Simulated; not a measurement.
# A self-consistent single point of Al₃Ir (P6_3/mmc, 8 atoms in the cell) with the unnamed code

Method of the run: PBEsol, PAW files made with PBE (plane waves; the unnamed code).

Input:

Unnamed-code input:
```yaml
# Al3Ir
crystal:
  lattice:
    - [4.37346700, 0.00000000, 0.00000000]
    - [-2.18673400, 3.78753400, 0.00000000]
    - [0.00000000, 0.00000000, 7.92810700]
  atoms:
    - { symbol: Al, position: [0.00000000, 0.00000000, 0.25000000] }
    - { symbol: Al, position: [0.00000000, 0.00000000, 0.75000000] }
    - { symbol: Al, position: [0.33333300, 0.66666700, 0.57989000] }
    - { symbol: Al, position: [0.66666700, 0.33333300, 0.42011000] }
    - { symbol: Al, position: [0.66666700, 0.33333300, 0.07989000] }
    - { symbol: Al, position: [0.33333300, 0.66666700, 0.92011000] }
    - { symbol: Ir, position: [0.33333300, 0.66666700, 0.25000000] }
    - { symbol: Ir, position: [0.66666700, 0.33333300, 0.75000000] }
kpoints:
  mp_grid:
    grid: [7, 7, 4]
hamiltonian:
  xc: pbesol
  pseudopotentials:
    paw: { folder: ./paw }
    kind: paw
scf:
  occupations:
    method: gaussian
    width: 0.136
output:
  forces: true
  eigenvalues: true
  stress: true
```

Output, abridged:

```
WARN the atoms were moved onto the symmetric positions of the space group found under crystal.symmetry.tolerance 1.0e-5 (fractional …
WARN basis.ecutwfc = 420 eV, the default
Pseudopotentials: kind: paw
Pseudopotential: Al, paw, valence charge 3
Pseudopotential: Ir, paw, valence charge 17
Crystal: 8 atoms, lattice volume = 131.326 Å³
Basis set: ecut = 420 eV, 2625 PW (Γ), exchange–correlation on 60×60×108 points (8 copies of the dense FFT grid, shifted against one another)
Bands: 34, of which v1, the nominal top of the filled ones, is band 26 counted from 1 (25 counted from 0)
Symmetry: 24 space group operations
Space group: P63/mmc (ITA 194), of the structure as read, at distance tolerance 5.1e-5 Å
k-points: 24 of 196
PAW frozen core: Al, regenerated for the run's functional, and the local potential with it
PAW frozen core: Ir, regenerated for the run's functional, and the local potential with it
Initial density: superposition of atomic densities (chi_scale 0.1, normalization cell, long waves kept (reshape's long-wave potential 0.00 eV rms))
Initial wavefunctions: pseudopotential atomic-orbital guess
Eigensolver: davidson
Functional: x = pbesol(κ = 0.804, μ = 0.12345679012345678), c = pbesol(β = 0.046)
SCF iter   1: F=—  HF=-26754.188219 eV  |F-HF|=—  |Δ(HF+E_count)|=         —  Δρ=4.20e-2  dr2=2.71e0  ethr=3.10e-3  ⟨swp⟩=6.9  Hψ=3666  notcnv=0
all-band conjugate gradients solve this SCF's bands
preconditioner: auto → Kerker (q_TF=auto, 2.338 Å⁻¹)
SCF iter   2: F=—  HF=-26753.548026 eV  |F-HF|=—  |Δ(HF+E_count)|=   6.40e-1  Δρ=2.56e-2  dr2=1.20e0  ethr=3.10e-3  ⟨swp⟩=2.0  Hψ=1132  notcnv=0  defer=40
SCF iter   3: F=—  HF=-26753.065342 eV  |F-HF|=—  |Δ(HF+E_count)|=   4.83e-1  Δρ=4.44e-3  dr2=5.61e-2  ethr=2.31e-3  ⟨swp⟩=2.9  Hψ=1340  notcnv=0  defer=47
SCF iter   4: F=—  HF=-26753.050859 eV  |F-HF|=—  |Δ(HF+E_count)|=   1.45e-2  Δρ=1.11e-3  dr2=2.11e-3  ethr=1.08e-4  ⟨swp⟩=2.2  Hψ=1241  notcnv=0  defer=47
SCF iter   5: F=—  HF=-26753.050689 eV  |F-HF|=—  |Δ(HF+E_count)|=   1.70e-4  Δρ=4.56e-4  dr2=3.38e-4  ethr=4.06e-6  ⟨swp⟩=2.8  Hψ=1400  notcnv=0  defer=47
SCF iter   6: F=—  HF=-26753.050642 eV  |F-HF|=—  |Δ(HF+E_count)|=   4.69e-5  Δρ=8.95e-5  dr2=1.92e-5  ethr=6.50e-7  ⟨swp⟩=2.7  Hψ=1340  notcnv=0  defer=47
SCF iter   7: F=—  HF=-26753.050594 eV  |F-HF|=—  |Δ(HF+E_count)|=   4.78e-5  Δρ=1.52e-5  dr2=5.28e-7  ethr=3.69e-8  ⟨swp⟩=2.2  Hψ=1163  notcnv=0  defer=47
SCF iter   8: F=-26753.050594 eV  HF=-26753.050594 eV  |F-HF|=5.47e-9  |Δ(HF+E_count)|=   2.07e-7  Δρ=2.16e-6  dr2=8.15e-9  ethr=1.92e-10  ⟨swp⟩=9.8  Hψ=3574  notcnv=0
SCF 1 converged in 8 iterations: F = -26753.050594 eV  dr2 = 8.15e-9
SCF converged after 8 iterations
Free energy (F): -26753.050594 eV
Harris-Foulkes:  -26753.050594 eV  (|F-HF|=5.47e-9)
Internal energy: -26753.031921 eV  (E = F + TS)
E sigma→0 (E₀):  -26753.041257 eV
Entropy (-TS):   -0.018673 eV (-2.334 meV/atom)
Fermi energy:    11.565969 eV
--- Per-component energies (eV) ---
  E_band       = -524.874163
  E_kinetic    = 1216.079520
  E_local      = -4750.189481  (includes V_loc(G=0)·N_el)
  E_nonlocal   = 441.610760
  E_hartree    = 1921.914239
  E_xc         = -683.463426
  E_vxc        = -690.343054  (∫ρ·V_xc dr)
  E_paw        = -20999.528665  (= ΣΔE_a)
  E_vpaw       = -585.855003  (= ΣTr[D̂ρ^β])
  E_aug_tail   = 0.000713  (compensation charges beyond the density's cutoff)
  E_ewald      = -3900.101112
  E_core_change = 0.645531  (= ΣΔE_core)
  E_smearing   = -0.018673  (= −TS)
  E_closure    = -0.000000  (closes the sum)
  Σ components = -26753.050594   (vs F -26753.050594, Δ=0.00e0)
--- Forces (eV/Å), atoms counted from 1 ---
  atom   1  Al     0.00000000     0.00000000     0.00000000
  atom   2  Al    -0.00000000    -0.00000000     0.00000000
  atom   3  Al     0.00000000     0.00000000    -0.07557028
  atom   4  Al    -0.00000000    -0.00000000     0.07557028
  atom   5  Al    -0.00000000    -0.00000000    -0.07557028
  atom   6  Al     0.00000000     0.00000000     0.07557028
  atom   7  Ir    -0.00000000    -0.00000000     0.00000000
  atom   8  Ir     0.00000000     0.00000000     0.00000000
  max |Σ_I F_I| component: 1.39e-17 eV/Å
--- Stress (GPa, compression-positive) ---
      -10.331469       0.000000       0.000000
        0.000000     -10.331469       0.000000
        0.000000       0.000000      -9.566816
  P = ⅓ Tr σ = -10.0766 GPa (-100.766 kbar)
  The stress holds the Pulay correction. Without it, at fixed plane waves, as pw.x and ABINIT print it: P = -10.1090 GPa
--- Band table (eV; the first three rows and the last of 24) ---
  k-point 0: bands = ["-81.0536", "-81.0536", "-37.8955", "-37.8947", "-37.8337", "-37.8337", "-37.8336", "-37.8336", "0.3623", "2.1418", "3.5080", "6.1489", "6.7328", "6.7328", "6.8457", "6.8457", "7.6870", "7.7449", "7.7449", "8.3749", "8.3749", [...]
  k-point 1: bands = ["-81.0536", "-81.0536", "-37.8954", "-37.8948", "-37.8337", "-37.8337", "-37.8336", "-37.8336", "0.5147", "1.6300", "4.1552", "5.8826", "6.7333", "6.7333", "6.8140", "6.8140", "7.8513", "7.8513", "7.8978", "8.3010", "8.3010", [...]
  k-point 2: bands = ["-81.0536", "-81.0536", "-37.8951", "-37.8951", "-37.8336", "-37.8336", "-37.8336", "-37.8336", "0.9586", "0.9586", "5.1441", "5.1441", "6.7587", "6.7587", "6.7587", "6.7587", "8.0905", "8.0905", "8.0905", "8.0905", "8.5342", [...]
  k-point 23: bands = ["-81.0536", "-81.0536", "-37.8950", "-37.8950", "-37.8351", "-37.8351", "-37.8345", "-37.8345", "3.4721", "3.4721", "4.5710", "4.5710", "5.0081", "5.0081", "6.7717", "6.7717", "7.3403", "7.3403", "7.9651", "7.9651", "8.2396", [...]
```

The run converged in 8 iterations.

The starting cell comes from a database of computed structures (which also holds hypothetical and non-ambient phases and stackings), without a prior relaxation at this level. Its lattice was rescaled by a random factor within 2.5 % of one. Spin-orbit coupling is off. Spin polarisation is off. With a pressure of about -10 GPa the cell is away from its equilibrium volume at this level. The unnamed code's pressure includes its estimate of the finite-basis (Pulay) stress.
